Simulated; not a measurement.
A structure of MoS2 on WS2 (WS2 trigonal-prismatic (1H); MoS2 trigonal-prismatic (1H); with S of the lower layer towards S of the upper; layers strained to one cell) off equilibrium:

```
CELL_PARAMETERS angstrom
      3.15936     0.00000     0.00000
     -1.57968     2.73608     0.00000
      0.00000     0.00000    27.36000
ATOMIC_POSITIONS crystal
  S  0.66667 0.33333 0.32895
  W  0.33333 0.66667 0.38633
  S  0.66667 0.33333 0.44371
  S  0.33333 0.66667 0.55702
  Mo 0.00000 0.00000 0.61404
  S  0.33333 0.66667 0.67105
```

Level of theory: PBE (plane waves to 420 eV, PAW). Spin–orbit coupling is left out, and so is any dispersion term, so the van der Waals attraction between the layers is missing from the forces; the runs are not spin-polarised. Its k-point mesh 12×12×1, Fermi–Dirac width 0.01 eV. A dipole correction is on.

Problem. What forces act on the atoms (eV/Å, in the order given)?

Solution. 
```json
[
 {"atom": "S1", "Fx": "0.000", "Fy": "0.000", "Fz": "-0.222"},
 {"atom": "W2", "Fx": "0.000", "Fy": "0.000", "Fz": "-0.028"},
 {"atom": "S3", "Fx": "0.000", "Fy": "0.000", "Fz": "0.122"},
 {"atom": "S4", "Fx": "0.000", "Fy": "0.000", "Fz": "-0.102"},
 {"atom": "Mo5", "Fx": "0.000", "Fy": "0.000", "Fz": "0.013"},
 {"atom": "S6", "Fx": "0.000", "Fy": "0.000", "Fz": "0.216"}
]
```
